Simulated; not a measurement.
**Na3Sb: response to strain**

Base system: Na3Sb (space group P6_3/mmc, No. 194; a = 5.312 Å, c = 9.453 Å). Axes: x lies along a and z along c of the hexagonal cell.

Strains are applied to the cell and any free atomic positions relax; under biaxial strain the out-of-plane vector relaxes too.

All numbers come from Kohn–Sham DFT with the PBEsol functional, run with PAW and 420 eV plane waves, without spin-orbit coupling.

Notes on the quantities. in-plane stress: mean in-plane stress (compression positive).

```json
[
 {"case": "base", "in-plane stress": "–", "electron mass": "0.076 mₑ along c, 0.061 mₑ across (at Γ)", "out-of-plane strain": "–"},
 {"case": "biaxial strain +0.75 %, plane normal [001], relaxed out of plane", "in-plane stress": "-0.4 GPa", "electron mass": "0.073 mₑ out of plane, 0.058 mₑ in plane (at Γ)", "out-of-plane strain": "-0.14 %"},
 {"case": "biaxial strain +1.50 %, plane normal [001], relaxed out of plane", "in-plane stress": "-0.8 GPa", "electron mass": "0.070 mₑ out of plane, 0.056 mₑ in plane (at Γ)", "out-of-plane strain": "-0.27 %"},
 {"case": "biaxial strain +2.25 %, plane normal [001], relaxed out of plane", "in-plane stress": "-1.1 GPa", "electron mass": "0.067 mₑ out of plane, 0.053 mₑ in plane (at Γ)", "out-of-plane strain": "-0.39 %"},
 {"case": "biaxial strain +3.00 %, plane normal [001], relaxed out of plane", "in-plane stress": "-1.5 GPa", "electron mass": "…", "out-of-plane strain": "…"}
]
```

Task: Fill in the withheld entries from the trend.

Result: 
- biaxial strain +3.00 %, plane normal [001], relaxed out of plane, electron mass: 0.064 mₑ out of plane, 0.049 mₑ in plane (at Γ)
- biaxial strain +3.00 %, plane normal [001], relaxed out of plane, out-of-plane strain: -0.50 %

Spin-orbit coupling, missing from the scalar runs, can matter with Sb. The levels and masses belong to the bands next to the band gap. Effective masses come from finite differences of ±0.01 Å⁻¹. Stability against distortions was not tested.
